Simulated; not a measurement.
The reference is PbTiO3 (space group P4mm, No. 99; a = 3.8426 Å, c = 4.4859 Å). Axes: x, y, z lie along a, b, c of the conventional cell.

One thing is altered: uniaxial strain ε_yy = −1.13 %, all other strain components held at zero, atoms relaxed at fixed cell.

Level of theory: r2SCAN, no SOC, earlier PAW set.

Q: Give the band edges at the high-symmetry points of the new zone, measured from its valence-band maximum.

A: 
| point | valence edge (eV) | conduction edge (eV) |
|---|---|---|
| Γ | -1.50 | 2.14 |
| X | 0.00 | 3.35 |
| S | -0.63 | 3.21 |
| Y | -0.01 | 3.45 |
| Z | -1.08 | 2.13 |
| U | -0.95 | 3.33 |
| R | -0.64 | 3.38 |
| T | -0.93 | 3.31 |

The gap is 2.13 eV, indirect, X → Z.

With Pb present, leaving out spin-orbit coupling can change the band edges. Whether these cells are dynamically stable was not tested. The final runs are not spin-polarised. Labels are those of the standard path for the cell's own space group.
